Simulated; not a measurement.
Consider a 20-atom cell of Ba(Zr,Hf)S3 started in the GdFeO3-type perovskite structure, site fractions Zr 0.750, Hf 0.250, short-range order -0.33 in the first shell of the mixed sites (0 is random, a negative value favours unlike neighbours), space group P-1 at the end. Its start:

```yaml
crystal:
  lattice:
    - [-0.00006, 0.00014, 7.06571]
    - [7.13341, 0.00022, -0.00006]
    - [0.00031, 10.04721, 0.00020]
  atoms:
    - { symbol: Ba, position: [0.01132, 0.04450, 0.25147] }
    - { symbol: Ba, position: [0.98868, 0.95550, 0.74853] }
    - { symbol: Ba, position: [0.51183, 0.45555, 0.74871] }
    - { symbol: Ba, position: [0.48817, 0.54445, 0.25129] }
    - { symbol: Zr, position: [0.50000, 0.00000, 0.00000] }
    - { symbol: Zr, position: [0.00000, 0.50000, 0.00000] }
    - { symbol: Zr, position: [0.00000, 0.50000, 0.50000] }
    - { symbol: Hf, position: [0.50000, 0.00000, 0.50000] }
    - { symbol: S, position: [0.56575, 0.99141, 0.25230] }
    - { symbol: S, position: [0.43425, 0.00859, 0.74770] }
    - { symbol: S, position: [0.06587, 0.50853, 0.74933] }
    - { symbol: S, position: [0.93413, 0.49147, 0.25067] }
    - { symbol: S, position: [0.79040, 0.21011, 0.96636] }
    - { symbol: S, position: [0.20960, 0.78989, 0.03364] }
    - { symbol: S, position: [0.29122, 0.28920, 0.03357] }
    - { symbol: S, position: [0.70878, 0.71080, 0.96643] }
    - { symbol: S, position: [0.70837, 0.71365, 0.53332] }
    - { symbol: S, position: [0.29163, 0.28635, 0.46668] }
    - { symbol: S, position: [0.21247, 0.79035, 0.46671] }
    - { symbol: S, position: [0.78753, 0.20965, 0.53329] }
```

Values marked by level come from PBE (plane waves to 420 eV, PAW); PBE with spin-orbit coupling (plane waves to 420 eV, PAW); HSE06 (plane waves to 420 eV, PAW). Geometries and values that name no level are of the first. Values not marked SOC have no spin–orbit coupling; PBE gaps are too small against experiment. Its k-point mesh 3×3×2, Fermi–Dirac width 0.01 eV. HSE06 ran on meshes of its own (2×2×2); its edges and gaps are taken over the mesh and over extra points off it, mostly where PBE has its edges.

Q: Predict the alloy's volume, bond lengths and gap.

A: The volume per atom comes out as 25.16 Å³. The Ba–S bonds comes out as 3.301 Å on average, from 3.159 to 3.444 (32) and the Ba–Zr bonds is 4.350 Å on average, from 4.080 to 4.654 (24). The S–Zr bonds comes out as 2.558 Å on average, from 2.545 to 2.570 (18) and the Ba–Hf bonds is 4.347 Å on average, from 4.078 to 4.650 (8). The PBE gap over the mesh and listed points off it comes out as 1.09 eV and the HSE06 gap (2×2×2 mesh) is 1.88 eV. The PBE+SOC gap over the mesh and listed points off it is 1.04 eV.
